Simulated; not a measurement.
# Ni3N, magnetic orders

The parent structure is Ni3N (space group P6_322, No. 182; a = 4.546 Å, c = 4.240 Å; non-magnetic; a cell from a computed database, its experimental status unchecked).

Each order is relaxed in cell and atoms; arrows give the starting signs on the magnetic atoms.

Computed with PBEsol (PAW, spin-orbit coupling left out).

| variant | volume per atom | c/a ratio |
|---|---|---|
| base | 9.49 Å³ | 0.933 |
| ↑↑↓↑↓↓ start, q = (0, 0, 0), 8 atoms | 9.48 Å³ | 0.931 |
| ↑↓↑↓↑↓ start, q = (0, 0, 0), 8 atoms | 9.49 Å³ | 0.933 |
| ↑↑↑↓↓↓ start, q = (0, 0, 0), 8 atoms | 9.49 Å³ | 0.933 |
| non-magnetic | 9.49 Å³ | 0.933 |

Stability against distortions was not tested. Seeded moments were not kept for ↑↑↓↑↓↓ start, q = (0, 0, 0), 8 atoms, the base, ↑↓↑↓↑↓ start, q = (0, 0, 0), 8 atoms and ↑↑↑↓↓↓ start, q = (0, 0, 0), 8 atoms. All final runs are without spin polarisation, so the five rows describe the same non-magnetic state. The slightly different volume and c/a ratio of the ↑↑↓↑↓↓ start are numerical scatter (its k-mesh was 8 × 8 × 7, against 12 × 12 × 11 for the base), not an effect of magnetic order.
